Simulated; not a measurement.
The (110) surface of TaAs in its 1x1 cell (cut with top plane As + Ta, bottom plane As + Ta), outermost plane spacing 1.22 Å in the ideal cut

Method: PBE (plane waves to 420 eV, PAW).

Slab: 18 atoms, As9Ta9, 9.8 Å thick at the start (thin: gaps and levels are the slab's own); k 8x7x1, smearing 0.1 eV, dipole-corrected; all atoms relaxed; start symmetry kept, larger cells not searched; no spin, no spin-orbit, no U.

```yaml
surface energy (mean of both faces): 1.91 J/m²
surface_energy_before_relaxation: 2.27 J/m²
work_function_of_the_top_face: 4.16 eV
energy_released_by_relaxation: 1.30 eV
cost: roughly 40 core-minutes
```
